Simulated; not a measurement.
Consider O vacancy in spinel ZnGa2O4, charge state +2. The step: one O atom jumps into the vacancy from a nearby O site; the atom moves 2.90 Å along (-0.24, 0.02, 0.24) of the unit cell; the moving atom starts with neighbours Ga at 1.99, 2 Ga at 2.03; Zn at 1.99 Å and ends with Ga at 1.99, 2 Ga at 2.03; Zn at 1.99 Å. A PBE band (plane-wave PAW, the Γ point alone, 56 host sites, 28 SCF runs with any check of the saddle's order, static, no finite-size correction) gives a forward barrier of 1.13 eV. The saddle point's order was not checked, and it lies on a symmetry element of the cell, where a band can be held. The charge state is imposed; whether it is stable for some Fermi level was not computed. Forms of the defect that were not tried may lie lower.

Single points at the band's start and saddle point can refine it. Rough cost of one point, in units of the band's mean SCF on the same machine:

| Level | Cost of one point |
|---|---|
| PBE, a 2×2×2 k-point mesh shifted by half a step | about 8 |
| r2SCAN at 500 eV, the Γ point alone | about 4 |

### Question
Which of these move the barrier by more than 0.1 eV, and how far does each move it?

### Answer
PBE, a 2×2×2 k-point mesh shifted by half a step: +0.02 eV; r2SCAN at 500 eV, the Γ point alone: +0.15 eV. Each functional is compared with PBE at the same k-points.

The program is an electronic-structure code.
